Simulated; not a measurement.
## A computed series for CdSe: response to strain

Base system: CdSe in the wurtzite structure (space group P6_3mc, No. 186; a = 4.302 Å, c = 7.021 Å).

Strains are applied to the cell and any free atomic positions relax.

Level of theory: PBEsol, no spin-orbit coupling.

Notes on the quantities. energy relative to the base: free energy F; pressure: mean of the normal stresses, compression positive.

```tsv
change	energy relative to the base	band gap	volume per atom	pressure
base	0 meV/atom	0.54 eV	28.13 Å³	0.00 GPa
isotropic strain −3.00 %	+41 meV/atom	0.73 eV	25.68 Å³	5.87 GPa
isotropic strain −2.40 %	+26 meV/atom	0.69 eV	26.15 Å³	4.48 GPa
isotropic strain −1.80 %	+14 meV/atom	0.65 eV	26.64 Å³	3.21 GPa
isotropic strain −1.20 %	(withheld)	(withheld)	27.13 Å³	(withheld)
isotropic strain −0.60 %	+1.5 meV/atom	0.58 eV	27.63 Å³	0.98 GPa
```

Fill in the withheld entries from the trend.


- isotropic strain −1.20 %, energy relative to the base: +6.2 meV/atom
- isotropic strain −1.20 %, band gap: 0.61 eV
- isotropic strain −1.20 %, pressure: 2.05 GPa

No phonon test of stability was made.
